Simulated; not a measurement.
## GeSe: thickness series

The reference is GeSe in the rock salt structure (space group Fm-3m, No. 225; a = 5.561 Å; a cell from a computed database, its experimental status unchecked). Axes: x, y, z lie along the cube axes.

Free-standing slabs (2 atom(s) a layer) normal to the z axis with 15 Å of vacuum; in-plane cell held at bulk. The atoms were relaxed within the starting symmetry, which keeps the single layer, and the middle layer of slabs with an odd number of layers, exactly flat.

Level of theory: PBEsol, no spin-orbit coupling.

Computed cases, in order: 1 layer; 2 layers; 3 layers; 4 layers; 5 layers; 6 layers; 7 layers.

Question: Between which two neighbouring cases does the band gap open or close?

Answer: Between 1 layer (zero) and 2 layers (0.60 eV). The whole series: 1 layer: zero; 2 layers: 0.60 eV; 3 layers: 0.28 eV; 4 layers: 0.46 eV; 5 layers: 0.20 eV; 6 layers: 0.54 eV; 7 layers: 0.18 eV.

Stability against distortions was not tested. The final runs are not spin-polarised. The zero or small gap of GeSe can change with the level of theory.
